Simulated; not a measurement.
KBr: energy against volume

KBr (rock salt, Fm-3m, 37.688 Å³/atom at rest, cube axes along x, y and z) under an equal strain ε along all three axes. PBE in a plane-wave DFT program (PAW, default set), 420 eV, 9×9×9 Γ-centred mesh, Fermi-Dirac smearing 0.05 eV; ions are relaxed within the symmetry of each cell.

Here V stands for volume and E for E less E0.

| volume (Å³/atom) | E less E0 (meV/atom) | pressure (GPa) |
|---|---|---|
| 35.471 | 6.16 | 0.94 |
| 36.017 | 3.40 | 0.68 |
| 36.568 | 1.48 | 0.44 |
| 37.125 | 0.36 | 0.21 |
| 37.688 | 0.00 | 0.00 |
| 38.256 | 0.35 | -0.19 |
| 38.829 | 1.37 | -0.37 |
| 39.409 | 3.03 | -0.54 |
| 39.994 | 5.28 | -0.69 |
| 41.182 | ? | ? |

Fit E of the 9 rows that show it with the third-order Birch-Murnaghan form, a cubic in V^(-2/3). With u = V^(-2/3) - 0.0890, the rows have u = 0.0036299, 0.0026913, 0.0017680, 0.0008578, -0.0000394, -0.0009221, -0.0017908, -0.0026485, -0.0034927. Least squares gives E = 0.000 + 34.3·u + 450292·u² + 2170241·u³. Residuals (row less fit): -0.001, 0.004, 0.000, -0.002, 0.001, 0.000, 0.000, 0.003, -0.001; standard error 0.002 (degrees of freedom: 5). Its minimum lies at u = -0.0000381, so V0 = (0.0889619)^(-3/2) = 37.69. There d²E/du² = 900100 and d³E/du³ = 1.302e7, so B0 = (4/9) × 37.69^(-7/3) × 900100 × 0.160218 = 13.5 GPa (the last factor turns the table's units into GPa).

Question: Estimate the missing E (V = 41.182); what did the run itself give?

Answer: u = -0.0051451, so E = 0.000 + 34.3 × (-0.0051451) + 450292 × (-0.0051451)² + 2170241 × (-0.0051451)³ = 11.448 meV/atom. The calculation gives 11.46 meV/atom, 0.012 meV/atom above the prediction (0.1 % of the range of E in the table). The row lies outside the fitted rows, so this is an extrapolation. The fitted rows scatter only by rounding.

Other structures, which can take over under pressure, weren't tried. Rows are the converged runs of the series near zero and its far end; series whose fitted rows scatter by over a few per cent of the range, as at a crossing or softening among them, aren't shown in this form.
